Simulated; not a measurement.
Take PbTiO$_{3}$ (space group P4mm, No. 99; a = 3.860 Å, c = 4.260 Å) as the base. Axes: x, y, z lie along a, b, c of the conventional cell.

The change: strain tensor (xx, yy, zz, yz, xz, xy) = (+0.55, −0.29, +0.36, −1.69, −0.80, −0.05) %; the atoms relax in the strained cell.

Levels (PAW): PBEsol (420 eV, no spin-orbit coupling); r2SCAN (500 eV, spin-orbit coupling left out); HSE06 (420 eV, without spin-orbit coupling).

At the geometry relaxed with PBEsol, these levels gave the following band gaps, in shuffled order: (a) 2.08 eV, (b) 1.73 eV, (c) 2.96 eV.

Match each gap to its level.

(a) r2SCAN; (b) PBEsol; (c) HSE06.

Single points use the geometry relaxed with PBEsol. The hybrid gap comes from the SCF mesh plus the semilocal run's edge points and a few special points and is an upper bound. With Pb present, leaving out spin-orbit coupling can change the band edges. No phonon test of stability was made. The final runs are not spin-polarised.
